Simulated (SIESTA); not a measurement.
## Refining one setting for TiSe₂ (P-3m1, 3 atoms in the cell)

```
CELL_PARAMETERS angstrom
      3.47441     0.00000     0.00000
     -1.73721     3.00893     0.00000
      0.00000     0.00000     6.20100
ATOMIC_POSITIONS crystal
  Ti 0.00000 0.00000 0.00000
  Se 0.33333 0.66667 0.23993
  Se 0.66667 0.33333 0.76007
```

Method of the run: GGA PBE, numerical atomic orbitals TZP, PseudoDojo PBE standard norm-conserving potentials (rewritten from UPF to PSML) (SIESTA 5.4.2).

The starting cell comes from a database of computed structures (which also holds hypothetical and non-ambient phases and stackings), without a prior relaxation at this level. Its lattice was rescaled by a random factor within 2.5 % of one. Spin polarisation is off, so a magnetic state, if there is one, cannot be reached. Values carry the incompleteness of an atom-centred basis. In the base run, with a pressure of about 7 GPa the cell is away from its equilibrium volume at this level. In the base run, forces exceed 1 eV/Å.

Held fixed: XC.functional = GGA; XC.authors = PBE; potentials = PseudoDojo PBE standard; PAO.BasisSize = TZP; PAO.EnergyShift = 0.01 Ry; MeshCutoff = 300 Ry; kgrid.MonkhorstPack = 9 9 5; OccupationFunction = FD; ElectronicTemperature = 1160.45 K; MaxSCFIterations = 150; SCF.Mixer.Method = Pulay; SCF.Mixer.Weight = 0.2; SCF.Mixer.History = 8. In every row the free energy is the only convergence criterion: SCF.DM.Converge = false; SCF.H.Converge = false; SCF.FreeE.Converge = true.

ΔF is the free energy per atom less that of the last row (1.0E-12 eV).

```csv
SCF.FreeE.Tolerance,ΔF (meV/atom),pressure (GPa),largest force (eV/Å),iterations
1.0E-01 eV,41.0,6.77,1.353,7
1.0E-02 eV,0.12,7.04,1.215,9
1.0E-03 eV,0.12,7.04,1.215,9
1.0E-04 eV,0.00,7.07,1.207,11
1.0E-05 eV,0.00,7.07,1.207,12
1.0E-06 eV,0.00,7.07,1.207,12
1.0E-08 eV,0.00,7.07,1.207,14
1.0E-10 eV,0.00,7.07,1.207,26
1.0E-12 eV,0.00,7.07,1.207,53
```

Largest force within 0.02 eV/Å of the last row: from SCF.FreeE.Tolerance = 1.0E-02 eV on; the one before it is off by 0.15 eV/Å. The value it settles on is 1.207 eV/Å at this level of theory and with the other settings as held.

Energy within 2 meV/atom of the last row: from SCF.FreeE.Tolerance = 1.0E-02 eV on; the one before it is off by 41 meV/atom.
